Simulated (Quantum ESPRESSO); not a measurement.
Worked example: self-consistent single point of Lu (P1, 4 atoms in the cell) in Quantum ESPRESSO.

Method of the run: PBE, PSlibrary PAW (PBE) pseudopotentials (plane waves; Quantum ESPRESSO).

```xyz
4
Lattice="3.4926 0.0000 0.0000 -1.7463 3.0247 0.0000 0.0000 0.0000 11.2376" Properties=species:S:1:pos:R:3 pbc="T T T"
Lu    -0.0280     0.0172    -0.0565
Lu    -0.0045     0.0581     5.6100
Lu     0.0108     1.9692     2.8425
Lu     1.7680     0.9803     8.4603
```

Reference input (self-consistent single point, DFT, PBE, plane waves, PSlibrary PAW (PBE) pseudopotentials): ecutwfc = 50 Ry; ecutrho = 400 Ry; occupations = smearing; smearing = mp; degauss = 0.0073499 Ry; potentials = {Lu: Lu.pbe-spdn-kjpaw_psl.1.0.0.UPF}; K_POINTS = automatic 6 6 2 0 0 0; conv_thr = 1e-09 Ry; mixing_beta = 0.3. This run's input differs from it in these lines:

```diff
@@ -14,4 +14,4 @@
    occupations = 'smearing'
-   smearing = 'mp'
-   degauss = 0.0073499
+   smearing = 'gauss'
+   degauss = 0.0036749
 /
```

Output, abridged:

```
     Self-consistent Calculation

     iteration #  1     ecut=    50.00 Ry     beta= 0.30

     Threshold (ethr) on eigenvalues was too large:
     Diagonalizing with lowered threshold

     total energy              =   -2669.71771180 Ry
     estimated scf accuracy    <       0.07720949 Ry

     iteration #  2     ecut=    50.00 Ry     beta= 0.30

     total energy              =   -2669.68761456 Ry
     estimated scf accuracy    <       1.06903580 Ry

     iteration #  3     ecut=    50.00 Ry     beta= 0.30

     total energy              =   -2669.72295153 Ry
     estimated scf accuracy    <       0.03395002 Ry

   [... 11 blocks of this kind left out ...]

     iteration # 15     ecut=    50.00 Ry     beta= 0.30

     total energy              =   -2669.72486847 Ry
     estimated scf accuracy    <          2.0E-09 Ry

     iteration # 16     ecut=    50.00 Ry     beta= 0.30
     End of self-consistent calculation

     the Fermi energy is    10.0236 ev

!    total energy              =   -2669.72486847 Ry
     estimated scf accuracy    <          9.3E-10 Ry
     smearing contrib. (-TS)   =      -0.00076717 Ry
     internal energy E=F+TS    =   -2669.72410130 Ry

     convergence has been achieved in  16 iterations

     Forces acting on atoms (cartesian axes, Ry/au):

     atom    1 type  1   force =     0.00242525   -0.00298116    0.01413235
     atom    2 type  1   force =     0.00112297   -0.00518076    0.00592339
     atom    3 type  1   force =    -0.00133568    0.00453302   -0.00953448
     atom    4 type  1   force =    -0.00221254    0.00362890   -0.01052127

     Total force =     0.022796     Total SCF correction =     0.000062

          total   stress  (Ry/bohr**3)                   (kbar)     P=       -6.66
  -0.00002193   0.00000073   0.00000276           -3.23        0.11        0.41
   0.00000073  -0.00002453  -0.00000565            0.11       -3.61       -0.83
   0.00000276  -0.00000565  -0.00008941            0.41       -0.83      -13.15

   JOB DONE.
```

The run converged in 16 iterations. Against the reference run the free energy drops by 1.1 meV/atom, the pressure moves little (-0.65 to -0.67 GPa) and the largest force stays at 0.377 eV/Å.

The starting cell was generated: these elements placed on a structure prototype, without a prior relaxation; it need not be a known phase or ordering of this composition. Its atoms were displaced at random from the sites of space group no. 194.

Cost on one core of a shared machine: roughly 80 s.
